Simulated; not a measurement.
Structures of equal composition on the (100) surface of rock-salt TiN: Zr on all Ti sites of the second plane; Zr on all Ti sites of the top plane. The slabs share one bottom face, and each structure is named by its start. These are constructed structures in small cells; real faces may alloy, dewet or reconstruct in larger ones, and not all known structures of the face are among them. Slabs of about 10 Å with all that they carry, Fermi-Dirac smearing of 0.1 eV. Bottom of the slabs: a bare face, its two planes held. Relaxed from the named starts with such symmetry as they have, on meshes of like density; energies extrapolated to zero smearing; no spin-orbit coupling, no U. Spin-polarised runs, if any, are marked in brackets, and their order is one that fits the cell; the others ran without spin.

Host crystal: rock-salt TiN, a metal or without a clear band gap (PBE).

Computed with r2SCAN, at the PBE geometry (plane waves to 500 eV, PAW).

Q: Rank these by energy per 1x1 cell (lowest first), as r2SCAN, at the PBE geometry gives it.

A: Zr on all Ti sites of the top plane (0.000 eV), Zr on all Ti sites of the second plane (0.546 eV)
